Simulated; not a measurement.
# GeTe: pressure 15 GPa

Base system: GeTe (space group R3m, No. 160; a = 4.227 Å, c = 10.920 Å (hexagonal axes)).

The change: a hydrostatic pressure of 15 GPa.

Level of theory: plane-wave PAW DFT at the PBE level (unnamed code 420 eV), no spin-orbit coupling. Settings: 10×10×10 k-points, 0.05 eV Fermi–Dirac smearing.

Volume per atom: 22.19 Å³ (base 28.16 Å³)
Enthalpy H = E + PV relative to the base's energy: +2.29 eV/atom
Band gap: zero (an upper bound: an edge found on the path is not a true extremum; the base alone) (base 0.62 eV)

The mesh was chosen for an insulator and is coarse for the gapless case. With Te present, leaving out spin-orbit coupling can change the band edges. Load acts through the strain it causes; cell and atoms are relaxed under it. Whether these cells are dynamically stable was not tested. Competing high-pressure phases were not computed. All final runs are without spin polarisation. Along this pressure series the structure jumps between pressure 7 GPa and pressure 15 GPa; cells beyond that are another form of it.
